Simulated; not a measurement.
System: MgO2H2 (P-3m1, No. 164). Method: r²SCAN-D4 (PAW).

Numerical settings: plane-wave cutoff 560 eV, 12×12×8 k mesh (along the axes of the cell as run), Fermi–Dirac smearing 0.01 eV, scalar-relativistic PAW data made under PBE.

Computed at the level's own relaxed cell.

```
MgH2O2
1.0
    1.56766    -2.71527     0.00000
    1.56766     2.71527     0.00000
    0.00000     0.00000     4.63181
Mg H O
1 2 2
Direct
  0.00000   0.00000   0.00000
  0.33333   0.66667   0.43094
  0.66667   0.33333   0.56906
  0.33333   0.66667   0.22373
  0.66667   0.33333   0.77627
```

Q: List the 11 lowest band energies at Γ above −25 eV (eV, relative to the valence band maximum), grouping those that round alike.

A: At Γ: -19.31, -17.99, -7.04, -3.29, -0.74 (×2), 0.00 (×2), 5.29, 9.26, 14.02.
